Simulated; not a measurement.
Thickness series in Pt

Start from Pt in the fcc (Cu type) structure (space group Fm-3m, No. 225; a = 3.9703 Å). Axes: x, y, z lie along the cube axes.

Free-standing slabs (1 atom(s) a layer) normal to [111] with 15 Å of vacuum; in-plane cell held at bulk.

Method: PBE/PAW, no spin-orbit coupling.

Notes on the quantities. excess energy per area of both faces: slab less bulk energy over the cell's area: twice a surface energy; uncertain by up to 0.2 J/m²; layer's space group: with vacuum.

| variant | excess energy per area of both faces | thickness between the outermost nuclei | layer's space group | shortest interatomic distance |
|---|---|---|---|---|
| base | – | – | – | 280.7 pm |
| 1 layer | – | – | P6/mmm (No. 191) | 280.7 pm |
| 2 layers | 3.10 J/m² | 2.32 Å | P-3m1 (No. 164) | 280.7 pm |
| 3 layers | 3.1 J/m² | 4.62 Å | P-3m1 (No. 164) | 280.7 pm |
| 4 layers | 3.0 J/m² | 6.87 Å | P-3m1 (No. 164) | 278.7 pm |
| 5 layers | 3.1 J/m² | 9.15 Å | P-3m1 (No. 164) | 278.7 pm |
| 6 layers | 3.0 J/m² | 11.46 Å | P-3m1 (No. 164) | 279.2 pm |
| 7 layers | 3.0 J/m² | 13.74 Å | P-3m1 (No. 164) | 279.6 pm |

The excess energy carries the mismatch between the slab's and the bulk's meshes. Whether these cells are dynamically stable was not tested. The final runs are not spin-polarised.
